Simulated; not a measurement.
A bare W wire along [100], 5 atoms a period, stretched and compressed along its axis from its relaxed period of 3.486 Å, atoms relaxed at each length.

These are PBE (plane waves to 420 eV, PAW) values and carry that method's errors. Mesh 1×1×20. No spin polarisation, so a magnetic state wasn't tested. One-dimensional cell, images about 11 Å apart. An idealised model, cut from the bulk lattice. It keeps the symmetry and period of its start, so it need not be a minimum against all distortions. Values not marked SOC lack spin–orbit coupling. Buckling under compression is shut out by symmetry and the short period. Energies are free energies at a Fermi–Dirac width of 0.05 eV, from the unstrained cell.

```tsv
strain (%)	energy (meV a period)	axial force (nN)
-3.0	+16	-0.54
-1.5	+4	-0.27
0.0	0	-0.01
+1.5	+2	+0.11
+3.0	+9	+0.24
+6.0	+25	+0.28
```

The slope of the force at zero strain is 13 nN.
